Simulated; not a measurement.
Step 7 of a relaxation of a melt-quenched model of amorphous Si28C16N24RuH8. It is a model cell: composition and starting density were chosen by hand, and all elements were melted together.

```xyz
77
Lattice="9.8674 0.0000 0.0000 0.0000 9.8674 0.0000 0.0000 0.0000 9.8674" Properties=species:S:1:pos:R:3 pbc="T T T"
Si     3.2675     9.6001     0.3771
Si     6.7810     2.2835     2.6307
Si     6.3058     6.0628     4.0416
Si     9.7561     7.8959     8.5024
Si     3.9461     2.4025     1.3185
Si     8.7777     3.1839     0.8470
Si     2.1671     2.7701     6.6597
Si     3.8398     8.1229     5.0123
Si     4.0082     4.7086     6.6982
Si     4.7073     1.2755     4.2997
Si     3.2732     7.5556     7.8857
Si     4.8322     8.7363     2.4688
Si     3.9210     6.6192     0.7739
Si     7.1180     4.5601     2.2277
Si     9.7554     0.0094     3.7320
Si     6.2378     6.2710     7.0931
Si     2.9410     3.8131     9.5757
Si     1.0664     4.9492     0.9190
Si     6.1242     2.4011     6.4721
Si     3.3485     0.5504     6.7504
Si     0.9921     7.7262     5.9548
Si     0.4795     9.3507     1.0771
Si     7.6445     5.2171     0.0825
Si     8.2042     3.8958     7.9027
Si     9.2504     6.7792     0.7442
Si     0.8184     1.0484     8.8019
Si     6.7736     9.1422     5.1029
Si     7.7287     8.2500     2.2411
C      8.6159     9.5762     5.1757
C      1.7479     5.4136     5.1330
C      0.3928     3.2284     6.2036
C      9.2198     8.5473     6.0679
C      6.9394     8.0732     6.8985
C      8.4601     7.9846     7.0541
C      5.5866     4.0808     6.0422
C      2.8395     4.6489     5.2063
C      1.3817     8.7075     3.6603
C      5.0954     1.4547     8.7428
C      0.7722     1.6199     4.3197
C      4.5185     6.6204     3.8008
C      1.8722     9.0210     2.4165
C     -0.0050     2.6249     5.0124
C      4.6306     0.9739     0.1232
C      3.1067     1.6683     5.2509
N      9.5506     4.0360     6.9870
N      3.8411     8.7459     6.7303
N      6.1788     1.1572     5.2503
N      4.4048     6.2717     7.3925
N      6.4102     5.3160     5.6505
N      1.7681     0.5845     0.2921
N      2.1277     8.4087     4.8090
N      2.6991     5.4317     0.4407
N      7.4046     2.3928     7.6240
N      4.8740     9.2957     4.1702
N      0.7773     6.1021     5.3036
N      3.1999     9.3585     2.0709
N      3.4703     8.0028     9.5813
N      9.6554     9.4950     9.2071
N      7.1790     5.2835     8.2581
N      4.7767     1.4934     7.5168
N      1.8867     1.1507     7.4573
N      4.2730     7.0372     2.4672
N      8.9702     9.5142     2.2109
N      1.4914     7.5368     7.6229
N      3.0356     3.7885     7.8419
N      4.9283     2.0716     2.7402
N      2.0335     1.2758     4.3937
N      7.1258     7.6824     3.8181
Ru     1.2564     2.6163     0.8224
H      5.1807     6.1240     0.1875
H      7.8721     1.5397     7.9520
H      8.6579     0.6662     5.7306
H      2.4357     2.3235     2.1224
H      3.2900     4.2541     4.2997
H      6.4576     8.6686     7.6948
H      8.8290     2.7679     4.6661
H      5.4995     0.6311     0.7307
```

These are PBE, scalar-relativistic without spin-orbit coupling (plane waves to 420 eV, PAW) values and carry that method's errors. Sampling: the zone centre alone; Fermi-Dirac width 0.01 eV; collinear spin, started from moments on atoms; no Hubbard U, moments started parallel, and no other order was tried (at the end a net moment of 0.0 μB, with unpaired spins of both signs, a broken-symmetry state; no other order was tried).

### Question
Predict the force on each atom.

### Answer

```json
[
 {"atom": "Si1", "Fx": "-0.14", "Fy": "0.11", "Fz": "0.02"},
 {"atom": "Si2", "Fx": "0.05", "Fy": "0.15", "Fz": "-0.05"},
 {"atom": "Si3", "Fx": "0.10", "Fy": "-0.02", "Fz": "-0.01"},
 {"atom": "Si4", "Fx": "-0.13", "Fy": "-0.01", "Fz": "0.07"},
 {"atom": "Si5", "Fx": "-0.08", "Fy": "-0.02", "Fz": "0.05"},
 {"atom": "Si6", "Fx": "-0.03", "Fy": "0.15", "Fz": "0.16"},
 {"atom": "Si7", "Fx": "0.03", "Fy": "0.00", "Fz": "0.12"},
 {"atom": "Si8", "Fx": "-0.02", "Fy": "-0.08", "Fz": "0.00"},
 {"atom": "Si9", "Fx": "-0.08", "Fy": "0.01", "Fz": "0.04"},
 {"atom": "Si10", "Fx": "0.05", "Fy": "-0.02", "Fz": "0.03"},
 {"atom": "Si11", "Fx": "-0.11", "Fy": "-0.04", "Fz": "0.04"},
 {"atom": "Si12", "Fx": "0.00", "Fy": "-0.03", "Fz": "0.08"},
 {"atom": "Si13", "Fx": "-0.09", "Fy": "-0.15", "Fz": "-0.22"},
 {"atom": "Si14", "Fx": "0.02", "Fy": "-0.05", "Fz": "0.17"},
 {"atom": "Si15", "Fx": "-0.06", "Fy": "-0.04", "Fz": "-0.01"},
 {"atom": "Si16", "Fx": "-0.01", "Fy": "0.03", "Fz": "0.12"},
 {"atom": "Si17", "Fx": "-0.06", "Fy": "0.05", "Fz": "0.10"},
 {"atom": "Si18", "Fx": "-0.06", "Fy": "-0.01", "Fz": "0.13"},
 {"atom": "Si19", "Fx": "-0.03", "Fy": "-0.09", "Fz": "0.01"},
 {"atom": "Si20", "Fx": "-0.10", "Fy": "-0.05", "Fz": "0.03"},
 {"atom": "Si21", "Fx": "0.01", "Fy": "0.06", "Fz": "0.13"},
 {"atom": "Si22", "Fx": "0.07", "Fy": "-0.07", "Fz": "-0.08"},
 {"atom": "Si23", "Fx": "-0.06", "Fy": "-0.06", "Fz": "0.01"},
 {"atom": "Si24", "Fx": "-0.30", "Fy": "0.16", "Fz": "-0.12"},
 {"atom": "Si25", "Fx": "0.13", "Fy": "-0.18", "Fz": "-0.16"},
 {"atom": "Si26", "Fx": "-0.05", "Fy": "0.09", "Fz": "0.17"},
 {"atom": "Si27", "Fx": "0.01", "Fy": "0.00", "Fz": "0.03"},
 {"atom": "Si28", "Fx": "0.03", "Fy": "-0.03", "Fz": "-0.02"},
 {"atom": "C29", "Fx": "0.05", "Fy": "0.05", "Fz": "-0.02"},
 {"atom": "C30", "Fx": "0.13", "Fy": "-0.11", "Fz": "0.24"},
 {"atom": "C31", "Fx": "-0.10", "Fy": "-0.05", "Fz": "-0.13"},
 {"atom": "C32", "Fx": "-0.05", "Fy": "0.04", "Fz": "-0.01"},
 {"atom": "C33", "Fx": "0.00", "Fy": "0.03", "Fz": "-0.01"},
 {"atom": "C34", "Fx": "0.05", "Fy": "0.00", "Fz": "-0.03"},
 {"atom": "C35", "Fx": "0.06", "Fy": "0.13", "Fz": "-0.02"},
 {"atom": "C36", "Fx": "-0.12", "Fy": "0.08", "Fz": "-0.12"},
 {"atom": "C37", "Fx": "0.03", "Fy": "0.02", "Fz": "-0.08"},
 {"atom": "C38", "Fx": "-0.19", "Fy": "0.00", "Fz": "0.08"},
 {"atom": "C39", "Fx": "-0.25", "Fy": "0.03", "Fz": "0.01"},
 {"atom": "C40", "Fx": "0.05", "Fy": "0.07", "Fz": "-0.06"},
 {"atom": "C41", "Fx": "-0.22", "Fy": "-0.10", "Fz": "0.04"},
 {"atom": "C42", "Fx": "0.06", "Fy": "-0.01", "Fz": "0.08"},
 {"atom": "C43", "Fx": "0.14", "Fy": "-0.04", "Fz": "0.09"},
 {"atom": "C44", "Fx": "-0.06", "Fy": "-0.01", "Fz": "-0.12"},
 {"atom": "N45", "Fx": "0.37", "Fy": "0.21", "Fz": "0.12"},
 {"atom": "N46", "Fx": "0.05", "Fy": "0.05", "Fz": "-0.08"},
 {"atom": "N47", "Fx": "-0.01", "Fy": "-0.01", "Fz": "0.03"},
 {"atom": "N48", "Fx": "0.02", "Fy": "-0.05", "Fz": "0.02"},
 {"atom": "N49", "Fx": "-0.02", "Fy": "-0.11", "Fz": "-0.04"},
 {"atom": "N50", "Fx": "0.16", "Fy": "-0.05", "Fz": "0.04"},
 {"atom": "N51", "Fx": "0.11", "Fy": "0.10", "Fz": "-0.01"},
 {"atom": "N52", "Fx": "0.05", "Fy": "0.17", "Fz": "0.04"},
 {"atom": "N53", "Fx": "0.08", "Fy": "-0.18", "Fz": "0.09"},
 {"atom": "N54", "Fx": "0.06", "Fy": "0.03", "Fz": "0.02"},
 {"atom": "N55", "Fx": "-0.16", "Fy": "-0.17", "Fz": "-0.26"},
 {"atom": "N56", "Fx": "0.28", "Fy": "0.05", "Fz": "-0.02"},
 {"atom": "N57", "Fx": "0.03", "Fy": "0.03", "Fz": "-0.03"},
 {"atom": "N58", "Fx": "0.03", "Fy": "-0.16", "Fz": "-0.05"},
 {"atom": "N59", "Fx": "0.00", "Fy": "-0.03", "Fz": "0.08"},
 {"atom": "N60", "Fx": "0.10", "Fy": "0.04", "Fz": "-0.06"},
 {"atom": "N61", "Fx": "0.13", "Fy": "-0.10", "Fz": "-0.03"},
 {"atom": "N62", "Fx": "-0.10", "Fy": "-0.06", "Fz": "0.11"},
 {"atom": "N63", "Fx": "-0.02", "Fy": "0.03", "Fz": "0.03"},
 {"atom": "N64", "Fx": "0.05", "Fy": "0.00", "Fz": "-0.07"},
 {"atom": "N65", "Fx": "0.04", "Fy": "0.02", "Fz": "-0.22"},
 {"atom": "N66", "Fx": "0.06", "Fy": "-0.02", "Fz": "0.05"},
 {"atom": "N67", "Fx": "0.29", "Fy": "0.07", "Fz": "0.10"},
 {"atom": "N68", "Fx": "0.00", "Fy": "0.01", "Fz": "0.03"},
 {"atom": "Ru69", "Fx": "-0.35", "Fy": "-0.02", "Fz": "-0.45"},
 {"atom": "H70", "Fx": "0.11", "Fy": "-0.07", "Fz": "0.05"},
 {"atom": "H71", "Fx": "-0.08", "Fy": "0.15", "Fz": "-0.11"},
 {"atom": "H72", "Fx": "-0.03", "Fy": "-0.07", "Fz": "0.00"},
 {"atom": "H73", "Fx": "0.14", "Fy": "0.08", "Fz": "0.05"},
 {"atom": "H74", "Fx": "-0.03", "Fy": "0.04", "Fz": "-0.04"},
 {"atom": "H75", "Fx": "-0.02", "Fy": "0.02", "Fz": "-0.03"},
 {"atom": "H76", "Fx": "0.02", "Fy": "0.03", "Fz": "-0.04"},
 {"atom": "H77", "Fx": "-0.02", "Fy": "0.00", "Fz": "-0.11"}
]
```
(forces in eV/Å)
